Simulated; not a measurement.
# SnSb (Fm-3m, No. 225, 2 atoms in the cell; start mp-10635): properties by level of theory

| level (code) | equilibrium lattice constant a (Å) | cohesive energy (eV/atom) |
|---|---|---|
| LDA | 6.039 | 3.84 |
| PBE | 6.190 | 2.93 |
| PBEsol | 6.086 | 3.36 |
| PBE-D3(BJ) | 6.098 | 3.36 |

Caveats: the relaxation could not lower the start's symmetry, so the cell can be a saddle point above a distorted one (LDA, PBE, PBEsol, PBE-D3(BJ)). The program's density-functional and Hartree–Fock values are scalar-relativistic unless marked +SOC, with PAW data made under PBE.

Computed values are for the static lattice.

A start named mp-… is a Materials Project structure, which need not be a measured phase.

The program is a code for electronic structure.
